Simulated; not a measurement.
# How the smallest direct gap on the k points sampled of PbS (model structure, started from the CdTe type, Fm-3m, No. 225, 6 atoms in the cell) moves with the method

No measured value is used here.

```json
[
 {"level (code)": "LDA", "value (eV)": "[?]", "cell (Å³/atom)": "24.98"},
 {"level (code)": "PBE", "value (eV)": "0.49", "cell (Å³/atom)": "27.12"},
 {"level (code)": "PBEsol", "value (eV)": "0.19", "cell (Å³/atom)": "25.71"},
 {"level (code)": "PBE-D3(BJ)", "value (eV)": "0.36", "cell (Å³/atom)": "26.12"},
 {"level (code)": "r²SCAN", "value (eV)": "[?]", "cell (Å³/atom)": "26.66"},
 {"level (code)": "r²SCAN+rVV10", "value (eV)": "0.59", "cell (Å³/atom)": "26.22"}
]
```

Q: Some entries are withheld; supply them.

A: 
- LDA, value (eV): 0.06
- r²SCAN, value (eV): 0.69

Computed values are for a static lattice. Spin–orbit coupling is included only where a level's name says +SOC; with heavier elements it mostly lowers gaps and can invert bands.  Each level is taken at its own relaxed cell. Cutoffs differ between the levels. The program's density-functional and Hartree–Fock values are scalar-relativistic unless marked +SOC, with PAW data made under PBE.

A model structure was made by putting elements into a prototype or built by hand; here it ended with the formula and space group of a phase in our tables.
